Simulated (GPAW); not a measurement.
**Short convergence ladders for Si (P6_3/mmc, 4 atoms in the cell)**

```yaml
crystal:
  lattice:
    - [3.81216, 0.00000, 0.00000]
    - [-1.90608, 3.30143, 0.00000]
    - [0.00000, 0.00000, 6.30096]
  atoms:
    - { symbol: Si, position: [0.33333, 0.66667, 0.06301] }
    - { symbol: Si, position: [0.66667, 0.33333, 0.93699] }
    - { symbol: Si, position: [0.66667, 0.33333, 0.56301] }
    - { symbol: Si, position: [0.33333, 0.66667, 0.43699] }
```

Base method: LDA (Perdew-Wang 92), GPAW PAW datasets LDA (gpaw-data 1.0.1) (plane waves; GPAW).

Base settings: mode = pw; ecut = 550 eV; xc = LDA; kpts = 6 6 2; mesh shift (steps) = 0 0 0; occupations.name = fermi-dirac; occupations.width = 0.05 eV; nbands = -6; convergence.density = 1e-05 e/electron; convergence.energy = 1e-05 eV/electron.

The count of work is k-points × plane waves × bands × iterations; it is no time. Core times come from one kind of shared machine, to one figure; runs under 30 s give none.

**The force threshold of a relaxation**

On Si (P3m1, 4 atoms in the cell): one atom moved by 0.15 angstrom.

In this ladder: optimizer = BFGS.

The mesh stays at the base's, so the ladder's end is converged at best in this setting alone.

Only quantities that move along the ladder and can be compared are tabulated.

| fmax | free energy less the last step's (meV/atom) | largest force left (eV/Å) | relaxation steps | core time / last (rough) |
|---|---|---|---|---|
| 0.2 eV/Å | 0.30 | 0.1633 | 4 | 0.9 |
| 0.1 eV/Å | 0.06 | 0.0833 | 5 | 0.8 |
| 0.05 eV/Å | 0.01 | 0.0265 | 6 | 1 |
| 0.03 eV/Å | 0.01 | 0.0265 | 6 | 0.8 |
| 0.02 eV/Å | 0.00 | 0.0122 | 8 | 2 |
| 0.01 eV/Å | 0.00 | 0.0033 | 9 | 1 |
| 0.005 eV/Å | 0.00 | 0.0033 | 9 | 1 |
| 0.002 eV/Å | 0.00 | 0.0010 | 10 | 2 |
| 0.001 eV/Å | 0.00 | 0.0010 | 10 | 1 |

Coarsest fmax that holds the free energy within 0.05 meV/atom of the last step, with all finer ones: 0.05 eV/Å; the step before is off by 0.06 meV/atom.

Coarsest fmax that holds the largest force left within 0.005 eV/Å of the last step, with all finer ones: 0.01 eV/Å; the step before is off by 0.011 eV/Å.

The core times scatter by about a factor of two between runs with the same number of steps, so the relaxation steps are the better measure of cost here.

**The size of a vacancy's supercell**

On Si (P6_3/mmc, 4 atoms in the cell), and larger cells.

In this ladder: convergence.bands = default.

Steps: 1 x 1 x 1 supercell, one Si atom taken out, nothing relaxed; 2 x 1 x 1 supercell, one Si atom taken out, nothing relaxed; and so on, with the mesh thinned in proportion.

Only quantities that move along the ladder and can be compared are tabulated.

```csv
atoms,unrelaxed vacancy energy (eV),count of work / last,core time / last (rough)
4,2.935,0.079,–
8,3.227,0.37,0.3
16,3.381,0.48,0.4
32,3.363,1.0,1
```

Smallest size that holds the unrelaxed vacancy energy within 0.05 eV of the last step, with all finer ones: 16, at about 0.4 of the last step's time; the step before is off by 0.14 eV. The last two cells differ only in their length along c: in both, vacancies stand 7.6 Å apart in the plane. Their agreement therefore doesn't show that the energy of an isolated vacancy is converged.

On the base run: the starting cell comes from a database of computed structures (which also holds hypothetical and non-ambient phases and stackings), without a prior relaxation at this level. Its lattice was rescaled by up to half a per cent. Without a gap this mesh is coarse (it stands for a supercell whose shortest vector is 13 Å).
